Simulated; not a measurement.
# diamond: the defect Sb on the C site (Sb_C)

Computed with PBE, PAW (plane waves to 420 eV). A supercell of 64 sites (2×2×2 repeats of a cell of 8 atoms) was used; the energies come from a 2×2×2 shifted sampling of its zone. Site at the start: the C site. Finite-size correction: monopole term and site-potential alignment. Dielectric constants: PBE linear response of the host. Host gap at this level: 4.13 eV. A cell of this size leaves errors of a few tenths of an eV. Levels are measured in PBE's own, too narrow, gap. Spin–orbit coupling is left out, which matters for these heavy elements. Each state is the lowest found from its start.

No formation energies or charge-transition levels are given, since none of the charge states is settled in this cell. The table shows the relaxed states and the size of their corrections only.

Charges with a result: +1, 0, −1. Others weren't obtained, and one of them could lie lower, also by skipping a charge.

| charge | moment (μB) | point group | largest move off a lattice site (Å) | image correction with alignment (eV) |
|---|---|---|---|---|
| +1† | not spin-polarised | – | 0.33 | 1.25 |
| 0* | 1.0 | Td | 0.34 | – |
| −1† | not spin-polarised | – | 0.37 | -0.58 |

* At this level the carrier isn't localised at the defect: at charge 0 electrons occupy the conduction band. Such a state is shallow or no state of the defect, and this cell gives it no level.

† Not settled in this cell, so no level is given: charge +1: a large or scattered potential alignment; charge −1: carriers not clearly localised, a large or scattered potential alignment, level within 0.1 eV of a band edge or past it.

Point groups are those of the whole cell at tolerances of 0.03 and 0.1 Å ("near" where only the looser one holds); none is given for the states marked †.

Flagged in the runs: a doubtful potential alignment.

All states together cost around 10 core-minutes (rough).
